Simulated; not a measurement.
## (GaP)7/(GaAs)11 zinc blende (111) superlattice on GaP

A (111) superlattice of 7 double layers of GaP and 11 of GaAs (both in the zinc blende type), in-plane lattice that of GaP; the cell holds Ga18P7As11. Offsets are the edge of GaAs less that of GaP.

Levels used, each named beside its values: PBE (plane waves to 420 eV, PAW); HSE06 (plane waves to 420 eV, PAW). Geometries and values that name no level are of the first. Spin–orbit coupling is left out; PBE gaps are too small against experiment. Its k-point mesh 9×9×1, Fermi–Dirac width 0.01 eV. HSE06 ran on meshes of its own (6×6×2); its edges and gaps are taken over the mesh and over extra points off it, mostly where PBE has its edges.

```
Property                                                                                 Value
-----------------------------------------------------------------------  ---------------------
period                                                                                 59.41 Å
in-plane lattice vector                                                                3.894 Å
strain of bulk GaAs held on this lattice, in plane and along the normal  -4.16 %, then +1.83 %
PBE gap of the superlattice over the mesh and listed points off it                     0.51 eV
slope of the mean potential energy in GaP                                       -0.6 MV/cm × e
slope of the mean potential energy in GaAs                                      +0.4 MV/cm × e
valence offset, GaAs less GaP (PBE)                                                   +0.66 eV
conduction offset, GaAs less GaP (PBE)                                                -0.58 eV
alignment (PBE)                                                            type I (straddling)
valence offset, GaAs less GaP (HSE06 edges on the PBE line-up)                        +0.70 eV
conduction offset, GaAs less GaP (HSE06 edges on the PBE line-up)                     -0.45 eV
alignment (HSE06 edges on the PBE line-up)                                 type I (straddling)
```

```xyz
36
Lattice="3.8935 0.0000 0.0000 -1.9468 3.3719 0.0000 0.0000 0.0000 59.4114" Properties=species:S:1:pos:R:3 pbc="T T T"
Ga     0.0000     0.0000    -0.0582
P      0.0000     0.0000     2.3237
Ga     0.0000     2.2479     3.1173
P      0.0000     2.2479     5.5048
Ga     1.9468     1.1240     6.2981
P      1.9468     1.1240     8.6848
Ga     0.0000     0.0000     9.4779
P      0.0000     0.0000    11.8645
Ga     0.0000     2.2479    12.6575
P      0.0000     2.2479    15.0442
Ga     1.9468     1.1240    15.8372
P      1.9468     1.1240    18.2240
Ga     0.0000     0.0000    19.0171
P      0.0000     0.0000    21.4054
Ga     0.0000     2.2479    22.1963
As     0.0000     2.2479    24.6756
Ga     1.9468     1.1240    25.5768
As     1.9468     1.1240    28.0513
Ga     0.0000     0.0000    28.9538
As     0.0000     0.0000    31.4290
Ga     0.0000     2.2479    32.3317
As     0.0000     2.2479    34.8069
Ga     1.9468     1.1240    35.7096
As     1.9468     1.1240    38.1848
Ga     0.0000     0.0000    39.0874
As     0.0000     0.0000    41.5626
Ga     0.0000     2.2479    42.4653
As     0.0000     2.2479    44.9406
Ga     1.9468     1.1240    45.8433
As     1.9468     1.1240    48.3186
Ga     0.0000     0.0000    49.2213
As     0.0000     0.0000    51.6966
Ga     0.0000     2.2479    52.5992
As     0.0000     2.2479    55.0741
Ga     1.9468     1.1240    55.9761
As     1.9468     1.1240    58.4492
```
